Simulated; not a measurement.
OH on the 1x1 (110) surface of zinc-blende GaAs (cut with top plane As + Ga), one in a 1x1 cell, started at the site 'bridge As-Ga (span 5.0 Å)'

Host crystal: zinc-blende GaAs, with a band gap (PBE, scalar-relativistic without spin-orbit coupling).

Computed with PBE (plane waves to 420 eV, PAW).

Set-up: 12 atoms, 8.6 Å thick at the start under the adsorbate (thin: gaps and levels are the slab's own); mesh 6x4x1; 0.01 eV smearing; dipole correction on; 4 atoms held, the rest relaxed; no symmetry held; spin-polarised, ending with about 0.2 μB a cell, a value that depends on the mesh; orders that need a larger cell were not tried, no spin-orbit, no U, no dispersion correction. The slab shows no gap over 0.04 eV on its mesh. At the end it is bonded to Ga. In PBE this state lies 0.04 eV over the lowest of the starts that converged ('top Ga').

| Quantity | Result |
|---|---|
| adsorption energy against H2O(g) − ½ H2(g) | 0.50 eV |
| work function of the top face | 5.80 eV |
| change of the step from the bottom to the top vacuum level, against the clean slab | 0.93 eV |
| energy released by relaxation | 1.46 eV |
| height of the binding atom over the mean of the host atoms within 0.3 Å of the top one | 1.349 Å |
| nearest host atoms of the binding atom | Ga at 1.83 Å, As at 3.45 Å, As at 3.53 Å |
| largest move of a host atom | 0.69 Å |
| note | in the relaxation the adsorbate left its starting site by 1.0 Å |
| cost | about 20 core-minutes (a rough figure) |

A negative adsorption energy means that the adsorbate is more stable on the surface than in its reference.
